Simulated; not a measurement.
Surface energy of the (21-30) surface of hcp Re in its 1x1 cell, outermost plane spacing 0.30 Å in the ideal cut, worked from total energies, which count from the potentials' own zero.

All values below come from PBE (plane waves to 420 eV, PAW).

Slab: 24 atoms, 10.3 Å thick at the start (thin: gaps and levels are the slab's own); k 9x5x1, smearing 0.1 eV, dipole-corrected; all atoms relaxed; symmetry of the start imposed; no spin, no spin-orbit, no U.

```tsv
quantity	value
slab, Re24	-260820.8997 eV
bulk cell, Re2, on the slab's in-plane mesh	-21736.1544 eV
area of one face	32.908 Å²
```

Task: What surface energy follows, as the mean over the slab's two faces?

Result: the slab holds N = 12 bulk cells, so E(slab) − N·E(bulk) = 12.954 eV. Divided by 2A = 65.82 Å² this is 196.8 meV/Å², and with 1 eV/Å² = 16.02 J/m², γ = 3.15 J/m².
